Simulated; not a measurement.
Start from SiC in the zinc blende structure (space group F-43m, No. 216).

```yaml
crystal:
  lattice:
    - [0.00000, 2.18988, 2.18988]
    - [2.18988, 0.00000, 2.18988]
    - [2.18988, 2.18988, 0.00000]
  atoms:
    - { symbol: Si, position: [0.00000, 0.00000, 0.00000] }
    - { symbol: C, position: [0.25000, 0.25000, 0.25000] }
```

Cartesian axes are those of the cell as printed.

The values are results of PBE, no SOC, not measurements.

For the base:

Valence-band top at Γ: 0.00, 0.00, 0.00 eV

Now apply this change: compressive biaxial strain of 1.00 % in the plane normal to [001], as in epitaxy on a mismatched substrate; the out-of-plane cell vector and the atoms relax.

Q: What does the calculation give for the out-of-plane strain and valence-band top at Γ after the change?

A: The out-of-plane strain comes out as +0.65 %; the valence-band top at Γ (three highest levels, from the VBM) becomes 0.00, 0.00, -0.12 eV (base: 0.00, 0.00, 0.00 eV).

The levels and masses belong to the bands next to the band gap. Stability against distortions was not tested.
